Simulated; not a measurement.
Amorphous Si18O26C12H24, 80 atoms at 1.63 g/cm³, one PBE-relaxed geometry, zone centre. Methods: PBE, scalar-relativistic without spin-orbit coupling; r2SCAN, scalar-relativistic without spin-orbit coupling; HSE06, scalar-relativistic without spin-orbit coupling. Plane waves to 420 eV (r2SCAN 500 eV); exact exchange is cut at the cell's faces. The cell is spin-polarised, in a broken-symmetry state with opposed local moments: no net moment, and an absolute magnetisation of 2.1 to 2.2 μB with all three functionals. The level spacing at the Fermi energy can part levels of unlike spin, as it does with HSE06. At PBE the levels at both edges of the gap are localised (band-tail or defect states), and the nearest spread-out levels lie 3.9 eV apart at the zone centre.

Preparation: random packing, a CHGNet melt and quench, and a DFT relaxation. O atoms were pushed apart under 1.9 Å during the dynamics, to hinder bonds among them. The hot cell started wider than the set density and was brought back towards it in steps. It is the lowest in DFT energy of 2 quenches. It is a model cell: composition and starting density were chosen by hand, and all elements were melted together. No dispersion term was used. Its density started from a set value of 1.50 and ended at 1.63 g/cm³. Cooling (nominally 500 K/ps over its main leg) ran many orders faster than in experiment, which tends to leave more defects and strain. Values belong to this one cell and scatter from quench to quench. The volume was free in the relaxation, at fixed shape. Stress components on the final sampling reach 1.1 GPa. The cell holds free molecules (1 H2).

The relaxation ran on the zone centre alone. At PBE the level spacing at the Fermi energy is 0.66 eV on a 2×2×2 Γ-centred mesh, and the spacing at the zone centre alone 0.65 eV.

What zone-centre spacing does r2SCAN give, roughly?

1.26 eV (+0.61 eV against PBE).

What zone-centre spacing does HSE06 give, roughly?

1.96 eV (+1.31 eV against PBE).

The highest filled and the lowest empty state spread over these numbers of atoms (participation numbers): PBE: 3.9 and 4.8; r2SCAN: 5.8 and 5.7; HSE06: 3.5 and 5.8.
